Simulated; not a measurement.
Data:

```xyz
14
Lattice="4.2142 0.0000 0.0000 0.0000 5.9598 0.0000 0.0000 0.0000 27.6426" Properties=species:S:1:pos:R:3 pbc="T T T"
P      3.1607     3.0688     7.2743
In     1.0536     1.8189     7.9424
P      5.2678     5.8663     9.6253
In     3.1607     4.3748     9.5152
P      7.3749     8.8770    11.6884
In     5.2678     7.3762    11.7408
P      9.4820    11.8278    13.8213
In     7.3749    10.3351    13.8213
P     11.5891    14.8368    15.9543
In     9.4820    13.3360    15.9018
P     13.6962    17.7859    18.0173
In    11.5891    16.2944    18.1274
P     15.8033    20.9482    20.3684
In    13.6962    19.6983    19.7003
```

No spin polarisation.

Method: PBE/PAW, scalar-relativistic without spin-orbit coupling, earlier PAW set. Γ-centred 8×6×1 mesh, Fermi–Dirac width 0.05 eV. The cell is a slab with vacuum along z.

### Question
What is the computed band gap?

### Answer
0.93 eV.

### Question
Predict the gap character.

### Answer
Direct at Γ.

### Question
What valence-band top at Γ (three highest levels, from the VBM) does the calculation give?

### Answer
0.00, -0.13, -0.22 eV.

No phonon test of stability was made. The cell was made from InP in the zinc blende structure (space group F-43m, No. 216) by this change: a free-standing slab of 7 layers (14 atoms, 2 a layer) is cut normal to [110], with 15 Å of vacuum and the in-plane cell held at bulk.
